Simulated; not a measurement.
Cell and atoms of amorphous In₁₅Ga₉Sn₉O₅₄: The frame is taken from the quench, at a set temperature of 300 K (mean kinetic temperature of the stretch 310 K), run with the CHGNet potential and a short-range wall. O atoms were pushed apart under 1.9 Å during the dynamics, to hinder bonds among them. The volume is set by the preparation, not predicted. It is a model cell: composition and starting density were chosen by hand, and all elements were melted together. The stretch lasted under a few ps.

```xyz
87
Lattice="10.4629 0.0000 0.0000 0.0000 10.4629 0.0000 0.0000 0.0000 10.4629" Properties=species:S:1:pos:R:3 pbc="T T T"
In     4.6533     8.8180     6.0321
In     0.5684     8.9951     2.1906
In     6.5297     1.4187     6.4841
In     6.4465     0.3362    10.0672
In     1.1682     8.6185     5.8131
In     8.8419     7.4710     4.1610
In     8.5458     2.0714     1.3569
In     4.6824     3.3892     4.3560
In     2.9964     6.2604     7.8606
In     8.1586     4.0665     9.0729
In     3.0883     0.5952     4.2885
In     9.5525     1.3633     7.8551
In     6.3079     5.6539     6.5012
In     3.1421     5.0668     0.9283
In     8.8213     0.7765     4.2310
Ga     3.5949     8.8510    10.2587
Ga     1.4614     3.4853     8.6502
Ga     7.5674     8.7988     7.7954
Ga     0.0278     5.2508     2.6018
Ga     5.9103     3.6025     1.0577
Ga     4.6519     3.5571     8.6457
Ga     5.7665     6.6743     9.8307
Ga     1.5147     3.6117     5.5373
Ga     3.8080     1.3247     1.3686
Sn     3.0547     6.4469     3.8992
Sn     3.2856     1.0041     7.5403
Sn     1.0609     2.2869     2.2893
Sn     0.7646     9.0849     9.2981
Sn     8.5666     7.3234     0.1240
Sn     6.0175    10.0706     2.9072
Sn     6.0380     6.4476     2.9053
Sn     8.4647     3.8853     4.8397
Sn     9.9505     6.2568     7.6636
O      7.3855     0.1926     1.6060
O     10.0382     0.8671     2.2506
O     10.3784     4.3638     4.4000
O      6.4095     3.6040     5.6098
O      0.2076    10.0544     7.5838
O      1.0568     4.8888     7.1814
O     10.0901     3.0394     8.9180
O      3.1914     2.4084     9.0132
O      5.1032     6.4627     4.6754
O      2.7423     2.9974     1.2695
O      1.7405     2.2731     4.1861
O      5.0991     0.0777     7.6654
O      8.3106     1.3823     9.8496
O      8.5558     4.9322     6.8635
O      5.2682     4.4117     2.5396
O      6.9185     0.1732     4.6893
O      9.2253     8.0661     8.5158
O      7.6498     3.9460     0.7548
O      9.8049     8.8952     0.3416
O      7.7448     5.7083     4.1641
O      2.1977     5.0984     9.3729
O      4.1457     6.8018     2.1268
O      6.9973     8.2623     3.2877
O      4.7521     9.8660     0.8427
O      1.8444     5.5503     2.5168
O      3.1245     7.3236     5.8595
O      4.2338     1.8805     5.8792
O      8.8353     2.0656     5.8701
O      1.2815     7.5303     8.0392
O      9.9222     9.3363     4.1235
O      4.1167     7.3280     9.3706
O      2.2484     0.5133     2.0377
O      5.3018     1.9431     0.4425
O      9.4420     5.7242     9.6786
O      7.8455     0.1006     7.5022
O      4.9262     4.5899    10.2557
O      6.7537     6.7800     0.9330
O      1.5249     2.2895     7.0799
O      4.4422     9.4613     4.0608
O      9.6150     6.8936     2.0804
O      6.5315     7.8982     6.5214
O      6.8980     8.5991     9.5592
O      2.7792    10.0710     6.1540
O      4.5260     4.8922     7.4214
O      4.7141     1.4933     3.0702
O      1.9302     8.3886     0.5111
O     10.2896     3.6447     1.6811
O      6.8882     5.8833     8.6366
O      2.6131    10.0901     9.0330
O      1.7258     8.0348     3.7659
O      8.0440     2.5519     3.4339
O      6.3029     2.7649     8.2800
O      2.9824     4.5610     4.8670
O      9.9214     7.2480     5.8765
```

All values below come from PBE, scalar-relativistic without spin-orbit coupling (plane waves to 420 eV, PAW). Sampling: the zone centre alone; Fermi-Dirac width 0.02 eV; no spin polarisation.

Question: What static pressure (without the ions' kinetic part) does the frame have on this sampling and cutoff?

Answer: 0.00 GPa

Question: What forces act on the atoms?

Answer: 
```csv
atom,Fx,Fy,Fz
In1,1.09,-0.21,0.22
In2,0.45,0.20,-0.22
In3,-0.94,0.56,0.33
In4,0.88,-0.42,-0.49
In5,-0.73,-0.39,0.67
In6,-0.45,1.23,-0.33
In7,-0.26,0.38,-0.55
In8,0.43,-0.33,0.30
In9,-0.99,-0.23,-1.14
In10,-1.04,-0.52,0.20
In11,0.39,0.49,-0.56
In12,0.05,-0.97,0.04
In13,0.29,0.15,0.39
In14,-0.41,0.24,-1.01
In15,1.13,-1.56,-0.69
Ga16,-0.76,1.17,0.56
Ga17,-0.40,0.88,-0.94
Ga18,0.54,-0.52,0.44
Ga19,-0.11,-0.08,-0.08
Ga20,0.00,-0.64,-0.92
Ga21,1.02,-0.19,0.77
Ga22,0.11,-0.39,-0.79
Ga23,-1.01,0.51,1.15
Ga24,0.35,0.35,-0.46
Sn25,0.35,1.00,0.98
Sn26,-1.23,0.12,0.52
Sn27,1.95,-1.26,0.03
Sn28,-0.06,-0.54,-1.15
Sn29,0.24,0.50,-0.90
Sn30,-0.20,0.16,1.05
Sn31,0.58,0.03,-0.15
Sn32,-0.81,0.18,1.83
Sn33,1.02,0.13,-0.25
O34,-0.48,-0.03,0.46
O35,0.71,0.14,0.42
O36,0.51,0.49,-0.38
O37,0.64,0.41,-0.87
O38,0.41,0.55,0.21
O39,0.07,-0.07,-1.04
O40,0.60,0.31,0.36
O41,0.45,0.68,-0.13
O42,-0.10,-0.81,-0.14
O43,-0.48,-0.53,0.52
O44,-0.26,-0.81,0.06
O45,0.20,-0.71,-0.02
O46,-0.15,0.03,-0.36
O47,-0.51,-0.41,-0.26
O48,0.03,0.42,1.26
O49,-0.60,0.15,0.30
O50,-0.97,-1.00,-0.55
O51,0.44,-0.33,-0.45
O52,0.52,0.93,0.92
O53,-0.60,-0.28,-0.63
O54,0.16,-1.18,2.34
O55,-0.13,-0.20,-0.11
O56,-0.16,-0.80,-0.38
O57,-0.17,0.31,0.05
O58,-0.39,-0.31,-0.38
O59,-0.91,0.18,1.38
O60,0.13,0.07,-0.60
O61,0.45,0.36,1.10
O62,-0.14,0.07,-0.27
O63,-0.02,0.63,-0.07
O64,0.53,0.26,0.12
O65,-0.49,-0.32,0.78
O66,0.14,0.37,-0.18
O67,0.48,-0.10,-0.09
O68,-0.09,0.23,-0.26
O69,-0.20,1.19,0.08
O70,0.24,-0.51,0.80
O71,0.24,0.09,-0.97
O72,0.09,-0.49,-0.56
O73,0.23,-0.69,0.82
O74,-0.17,-0.08,0.22
O75,-0.46,0.06,0.44
O76,-0.98,-0.75,-0.85
O77,-0.64,0.84,-0.69
O78,-0.12,0.11,0.18
O79,-0.61,0.21,-0.18
O80,-0.67,0.70,-0.59
O81,0.03,-0.07,-0.13
O82,0.31,-0.46,0.69
O83,-0.09,0.18,0.05
O84,-0.21,0.27,-1.26
O85,0.52,-0.11,0.08
O86,0.35,0.45,-0.31
O87,0.85,0.27,0.22
```
(forces in eV/Å)
